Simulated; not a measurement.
## Unnamed-code run on Y2O3 (Ia-3, 40 atoms in the cell): self-consistent single point

Method: PBE, PAW files (plane waves; the unnamed code).

This input was run:

Unnamed-code input:
```yaml
crystal:
  lattice:
    - [-5.364516, 5.364516, 5.364516]
    - [5.364516, -5.364516, 5.364516]
    - [5.364516, 5.364516, -5.364516]
  atoms:
    - { symbol: Y, position: [0.500000, 0.500000, 0.500000] }
    - { symbol: Y, position: [0.500000, 0.000000, 0.000000] }
    - { symbol: Y, position: [0.000000, 0.000000, 0.500000] }
    - { symbol: Y, position: [0.000000, 0.500000, 0.000000] }
    - { symbol: Y, position: [0.250000, 0.716500, 0.466500] }
    - { symbol: Y, position: [0.750000, 0.783500, 0.033500] }
    - { symbol: Y, position: [0.466500, 0.250000, 0.716500] }
    - { symbol: Y, position: [0.033500, 0.750000, 0.783500] }
    - { symbol: Y, position: [0.716500, 0.466500, 0.250000] }
    - { symbol: Y, position: [0.783500, 0.033500, 0.750000] }
    - { symbol: Y, position: [0.750000, 0.283500, 0.533500] }
    - { symbol: Y, position: [0.250000, 0.216500, 0.966500] }
    - { symbol: Y, position: [0.533500, 0.750000, 0.283500] }
    - { symbol: Y, position: [0.966500, 0.250000, 0.216500] }
    - { symbol: Y, position: [0.283500, 0.533500, 0.750000] }
    - { symbol: Y, position: [0.216500, 0.966500, 0.250000] }
    - { symbol: O, position: [0.536100, 0.773700, 0.543400] }
    - { symbol: O, position: [0.730300, 0.992700, 0.956600] }
    - { symbol: O, position: [0.769700, 0.726300, 0.262400] }
    - { symbol: O, position: [0.963900, 0.507300, 0.237600] }
    - { symbol: O, position: [0.543400, 0.536100, 0.773700] }
    - { symbol: O, position: [0.956600, 0.730300, 0.992700] }
    - { symbol: O, position: [0.262400, 0.769700, 0.726300] }
    - { symbol: O, position: [0.237600, 0.963900, 0.507300] }
    - { symbol: O, position: [0.773700, 0.543400, 0.536100] }
    - { symbol: O, position: [0.992700, 0.956600, 0.730300] }
    - { symbol: O, position: [0.726300, 0.262400, 0.769700] }
    - { symbol: O, position: [0.507300, 0.237600, 0.963900] }
    - { symbol: O, position: [0.463900, 0.226300, 0.456600] }
    - { symbol: O, position: [0.269700, 0.007300, 0.043400] }
    - { symbol: O, position: [0.230300, 0.273700, 0.737600] }
    - { symbol: O, position: [0.036100, 0.492700, 0.762400] }
    - { symbol: O, position: [0.456600, 0.463900, 0.226300] }
    - { symbol: O, position: [0.043400, 0.269700, 0.007300] }
    - { symbol: O, position: [0.737600, 0.230300, 0.273700] }
    - { symbol: O, position: [0.762400, 0.036100, 0.492700] }
    - { symbol: O, position: [0.226300, 0.456600, 0.463900] }
    - { symbol: O, position: [0.007300, 0.043400, 0.269700] }
    - { symbol: O, position: [0.273700, 0.737600, 0.230300] }
    - { symbol: O, position: [0.492700, 0.762400, 0.036100] }
basis:
  ecutwfc: 420.0
kpoints:
  mp_grid:
    grid: [3, 3, 3]
hamiltonian:
  xc: pbe
  pseudopotentials:
    paw: { folder: ./paw }
    kind: paw
scf:
  occupations:
    method: methfessel_paxton
    width: 0.1
output:
  forces: true
  eigenvalues: true
  stress: true
```

Output, abridged:

```
WARN dft: RAYON_NUM_THREADS=1 ignored (pool sized by the plan → 1); use --threads N
Pseudopotentials: kind: paw
Pseudopotential: Y, paw, valence charge 11
Pseudopotential: O, paw, valence charge 6
Crystal: 40 atoms, lattice volume = 617.521 Å³
Basis set: ecut = 420 eV, 12017 PW (Γ), exchange–correlation on 128×128×128 points (8 copies of the dense FFT grid, shifted against one another)
Bands: 200, of which v1, the nominal top of the filled ones, is band 160 counted from 1 (159 counted from 0)
Symmetry: 24 space group operations
Space group: Ia-3 (ITA 206), of the structure as read, at distance tolerance 8.5e-5 Å
k-points: 4 of 27
Initial density: superposition of atomic densities (chi_scale 0.1, normalization cell, long waves kept (reshape's long-wave potential 0.00 eV rms))
Initial wavefunctions: pseudopotential atomic-orbital guess
Eigensolver: davidson
Functional: x = pbe(κ = 0.804, μ = 0.2195149727645171), c = pbe(β = 0.06672455060314922)
SCF iter   1: F=—  HF=-75284.148962 eV  |F-HF|=—  |Δ(HF+E_count)|=         —  Δρ=4.51e-2  dr2=1.60e1  ethr=3.10e-3  ⟨swp⟩=5.5  Hψ=2802  notcnv=0
all-band conjugate gradients solve this SCF's bands
preconditioner: auto → Resta (q_TF=auto, 2.445 Å⁻¹)
SCF iter   2: F=—  HF=-75281.871571 eV  |F-HF|=—  |Δ(HF+E_count)|=    2.28e0  S|Δr|=    0.00e0  Δρ=2.61e-2  dr2=5.76e0  ethr=3.10e-3  ⟨swp⟩=4.0  Hψ=1497  notcnv=0  defer=136
SCF iter   3: F=—  HF=-75281.166510 eV  |F-HF|=—  |Δ(HF+E_count)|=   7.05e-1  S|Δr|=    0.00e0  Δρ=4.14e-3  dr2=1.27e-1  ethr=1.80e-3  ⟨swp⟩=3.8  Hψ=1546  notcnv=0  defer=136
SCF iter   4: F=—  HF=-75281.264216 eV  |F-HF|=—  |Δ(HF+E_count)|=   9.77e-2  S|Δr|=    0.00e0  Δρ=9.12e-4  dr2=4.57e-3  ethr=3.96e-5  ⟨swp⟩=2.0  Hψ=1038  notcnv=0  defer=136
SCF iter   5: F=—  HF=-75281.274810 eV  |F-HF|=—  |Δ(HF+E_count)|=   1.06e-2  S|Δr|=    0.00e0  Δρ=7.86e-4  dr2=3.06e-3  ethr=1.43e-6  ⟨swp⟩=2.0  Hψ=1282  notcnv=0  defer=136
SCF iter   6: F=—  HF=-75281.274500 eV  |F-HF|=—  |Δ(HF+E_count)|=   3.10e-4  S|Δr|=    0.00e0  Δρ=1.84e-4  dr2=1.58e-4  ethr=9.57e-7  ⟨swp⟩=2.0  Hψ=1048  notcnv=0  defer=136
SCF iter   7: F=—  HF=-75281.274671 eV  |F-HF|=—  |Δ(HF+E_count)|=   1.71e-4  S|Δr|=    0.00e0  Δρ=3.58e-5  dr2=8.32e-6  ethr=4.93e-8  ⟨swp⟩=2.0  Hψ=1047  notcnv=0  defer=136
SCF iter   8: F=—  HF=-75281.275565 eV  |F-HF|=—  |Δ(HF+E_count)|=   8.94e-4  S|Δr|=    0.00e0  Δρ=5.77e-6  dr2=4.03e-7  ethr=2.60e-9  ⟨swp⟩=2.0  Hψ=1301  notcnv=0  defer=136
SCF iter   9: F=-75281.275566 eV  HF=-75281.275566 eV  |F-HF|=3.00e-8  |Δ(HF+E_count)|=   5.40e-7  S|Δr|=    0.00e0  Δρ=1.54e-6  dr2=1.88e-8  ethr=3.13e-11  ⟨swp⟩=13.0  Hψ=4057  notcnv=0
SCF 1 converged in 9 iterations: F = -75281.275566 eV  dr2 = 1.88e-8
SCF converged after 9 iterations
Stability not checked (fill_not_monotonic)
Free energy (F): -75281.275566 eV
Harris-Foulkes:  -75281.275566 eV  (|F-HF|=3.00e-8)
Internal energy: -75281.275566 eV  (E = F + TS)
E sigma→0 (E₀):  -75281.275566 eV
Fermi energy:    9.633373 eV
Step filling:    the computed levels leave a gap of 4.0589 eV = 40.6 smearing widths
--- Per-component energies (eV) ---
  E_band       = -1655.653367
  E_kinetic    = 9127.107642
  E_local      = -17628.024234  (includes V_loc(G=0)·N_el)
  E_nonlocal   = 1658.236150
  E_hartree    = 6174.677929
  E_xc         = -4616.717146
  E_vxc        = -5532.017581  (∫ρ·V_xc dr)
  E_paw        = -48942.461157  (= ΣΔE_a)
  E_vpaw       = -1630.331021  (= ΣTr[D̂ρ^β])
  E_aug_tail   = 0.018993  (compensation charges beyond the density's cutoff)
  E_ewald      = -21054.113742
  E_smearing   = 0.000000  (= −TS)
  E_closure    = -0.000000  (closes the sum)
  Σ components = -75281.275566   (vs F -75281.275566, Δ=0.00e0)
--- Forces (eV/Å), atoms counted from 1 ---
  atom   1  Y      0.00000000    -0.00000000    -0.00000000
  atom   2  Y      0.00000000    -0.00000000     0.00000000
  atom   3  Y      0.00000000    -0.00000000     0.00000000
  atom   4  Y      0.00000000    -0.00000000    -0.00000000
  atom   5  Y     -0.12826214     0.00000000     0.00000000
  atom   6  Y      0.12826214     0.00000000     0.00000000
   [... 29 lines left out ...]
  atom  36  O     -0.33816942     0.15570944    -0.03885396
  atom  37  O      0.03885396     0.33816942     0.15570944
  atom  38  O     -0.03885396     0.33816942    -0.15570944
  atom  39  O      0.03885396    -0.33816942    -0.15570944
  atom  40  O     -0.03885396    -0.33816942     0.15570944
  max |Σ_I F_I| component: 3.33e-16 eV/Å
--- Stress (GPa, compression-positive) ---
       -2.526524      -0.000000       0.000000
       -0.000000      -2.526524       0.000000
       -0.000000       0.000000      -2.526524
  P = ⅓ Tr σ = -2.5265 GPa (-25.265 kbar)
  The stress holds the Pulay correction. Without it, at fixed plane waves, as pw.x and ABINIT print it: P = -2.7899 GPa
--- Band table (eV) ---
  k-point 0: bands = ["-32.1464", "-32.1407", "-32.1407", "-32.1407", "-31.9516", "-31.9312", "-31.9312", "-31.9190", "-31.9190", "-31.9190", "-31.9182", "-31.9182", "-31.9182", "-31.8994", "-31.8994", "-31.8944", "-12.9792", "-12.9792", "-12.9792", [...]
  k-point 1: bands = ["-32.1447", "-32.1418", "-32.1410", "-32.1410", "-31.9474", "-31.9367", "-31.9322", "-31.9288", "-31.9245", "-31.9206", "-31.9132", "-31.9093", "-31.9082", "-31.9022", "-31.8997", "-31.8961", "-12.9233", "-12.9162", "-12.8959", [...]
  k-point 2: bands = ["-32.1425", "-32.1425", "-32.1425", "-32.1408", "-31.9404", "-31.9396", "-31.9396", "-31.9316", "-31.9209", "-31.9209", "-31.9107", "-31.9107", "-31.9053", "-31.9002", "-31.9002", "-31.8989", "-12.8915", "-12.8915", "-12.8417", [...]
  k-point 3: bands = ["-32.1436", "-32.1422", "-32.1422", "-32.1402", "-31.9438", "-31.9372", "-31.9359", "-31.9293", "-31.9274", "-31.9240", "-31.9097", "-31.9083", "-31.9050", "-31.9019", "-31.8994", "-31.8974", "-12.9218", "-12.8872", "-12.8843", [...]
```

The run converged in 9 iterations.

The starting cell was generated: these elements placed on a structure prototype, without a prior relaxation; it need not be a known phase or ordering of this composition. Its lattice was rescaled by a random factor within 2.5 % of one. The unnamed code's pressure includes its estimate of the finite-basis (Pulay) stress.
